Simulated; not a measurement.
```
ZnSe
1.0
    0.00000     2.90635     2.86650
    2.86650     0.00000     2.86650
    2.86650     2.90635     0.00000
Se Zn
1 1
Direct
  0.75000   0.75000   0.75000
  0.00000   0.00000   0.00000
```

No spin polarisation.

Method: DFT with PBE, PAW potentials and a 420 eV plane-wave cutoff, without spin-orbit coupling. k-mesh 10×10×10 (Γ-centred); smearing 0.05 eV (Fermi–Dirac).

Predict the valence-band top at Γ and band gap.


* **Valence-band top at Γ (three highest levels, from the VBM)**: 0.00, 0.00, -0.05 eV
* **Band gap**: 1.08 eV

The cells carry an imposed strain or load. Whether these cells are dynamically stable was not tested. The cell was made from ZnSe in the zinc blende structure (space group F-43m, No. 216) by this change: uniaxial strain ε_yy = +1.39 %.
